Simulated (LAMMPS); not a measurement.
Melting line of CoAl (CsCl type) by solid-liquid coexistence.

Level of theory: classical MD, pair style eam/alloy, file CoAl.eam.alloy, run in LAMMPS.

```json
[
 {"P (GPa)": "0", "melting point": "1660 ± 33 K", "enthalpy of fusion": "0.29 eV/atom", "solid": "12.57 Å³/atom", "liquid": "14.42 Å³/atom"},
 {"P (GPa)": "2", "melting point": "1790 ± 36 K", "enthalpy of fusion": "0.31 eV/atom", "solid": "12.44 Å³/atom", "liquid": "14.11 Å³/atom"},
 {"P (GPa)": "5", "melting point": "1950 ± 39 K", "enthalpy of fusion": "0.33 eV/atom", "solid": "12.24 Å³/atom", "liquid": "13.68 Å³/atom"}
]
```

Caution: the error of the potential's melting point is set to 2 % at least, a picked allowance for cell size and run length. The melting points are probably somewhat too high: in runs at fixed temperature, the crystal already melted slowly at 1623 K (0 GPa), 1750 K (2 GPa) and 1909 K (5 GPa).

Compare the slope of the melting line with the Clausius-Clapeyron value from the lowest pressure. T ΔV/ΔH = 1656 K × 1.85 Å³ / 0.293 eV = 65 K/GPa (1 eV/Å³ = 160.2 GPa); the first two rows give 65 K/GPa, within the errors of the melting points.
